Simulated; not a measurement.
Take a 10-atom supercell of SrTiO$_{3}$ in the cubic perovskite structure (space group Pm-3m, No. 221) at its relaxed geometry as the base.

```
CELL_PARAMETERS angstrom
      3.89141    -3.89141     0.00000
      0.00000     3.89141    -3.89141
      0.00000     3.89141     3.89141
ATOMIC_POSITIONS crystal
  Sr 0.00000 0.00000 0.00000
  Sr 0.00000 0.50000 0.50000
  Ti 0.50000 0.25000 0.75000
  Ti 0.50000 0.75000 0.25000
  O  0.00000 0.00000 0.50000
  O  0.00000 0.50000 0.00000
  O  0.50000 0.50000 0.50000
  O  0.50000 0.00000 0.00000
  O  0.50000 0.00000 0.50000
  O  0.50000 0.50000 0.00000
```

Computed with PBEsol (plane waves to 420 eV, PAW, no spin-orbit coupling), earlier PAW set.

For the base:

- Pressure: 0.0 GPa

Modification: a neutral Ti vacancy, atoms relaxed at fixed cell, starting from a slightly rattled geometry.

Q: How does this affect the pressure and largest displacement of a host atom from its site in the perfect cell?

A: The pressure goes from zero to -1.1 GPa; the largest displacement of a host atom from its site in the perfect cell comes out as 0.05 Å.

The magnetic state is the one reached from the starting moments; the real material's order can differ, and small cells can't hold many antiferromagnetic ones. The cell is small, so the values are those of an ordered compound at a high defect concentration; dilute-limit values will differ. The mesh was chosen for an insulator and is coarse for the gapless case. No Hubbard U is applied, and correlation can decide whether such a compound is a metal. Spin-polarised in the final run: Ti vacancy; the other runs are not. Many cubic perovskites are stable only at high temperature; tilts and polar distortions were not tested. The defect cell is spin-polarised and ends with 4.0 μB.

The program is a code for electronic structure.
